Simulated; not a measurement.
## A computed series for TaS2: element substitutions

The parent structure is TaS2 in the CdI2 type structure (space group P-3m1, No. 164; a = 3.275 Å, c = 5.588 Å; layered, stacked along the Cartesian z axis).

Each row replaces one element on all its sites; cell and atoms are relaxed.

The values are results of PBEsol-D3(BJ), without spin-orbit coupling, not measurements.

| variant | c/a ratio | lattice parameter a |
|---|---|---|
| base | 1.706 | 3.275 Å |
| S → Se | [?] | 3.380 Å |
| S → Rh | [?] | 2.753 Å |
| S → O | 1.549 | [?] |

Problem. What belongs in the blanks?

Solution. 
- S → Se, c/a ratio: 1.761
- S → Rh, c/a ratio: 2.405
- S → O, lattice parameter a: 2.997 Å

Stability against distortions was not tested. As relaxed here, TaRh2 and TaO2 are hypothetical phases, not in the database extracts checked. For TaSe2 in this form, whether it has been made was not checked. No Hubbard U is applied, and correlation can decide whether such a compound is a metal. All final runs are without spin polarisation. An odd electron count without spin: TaSe2, TaS2, TaRh2 and TaO2. TaRh2 changed shape or symmetry markedly on relaxing and may have left the parent's structure type.
